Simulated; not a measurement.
SiF4 (I-43m, No. 217, 5 atoms in the cell) was calculated with PBEsol (PAW).

Settings: plane-wave cutoff 520 eV, 10×10×10 k mesh, Fermi–Dirac smearing 0.01 eV, scalar-relativistic PAW data made under PBE.

Response to compression and expansion:

```tsv
V (Å³/atom)	P (GPa)	direct gap at Γ (eV)	smallest gap on the k mesh (eV)
17.444	0.11	8.332	7.885
17.808	0.06	8.314	7.897
18.171	0.01	8.297	7.906
18.534	-0.03	8.282	7.916
18.898	-0.06	8.269	7.926
```

The fundamental gap (7.91 eV at the equilibrium volume, with added k points) lies elsewhere than Γ–Γ.

Note: the relaxation could not lower the start's symmetry, so the cell can be a saddle point above a distorted one.

The program is a code for electronic structure.
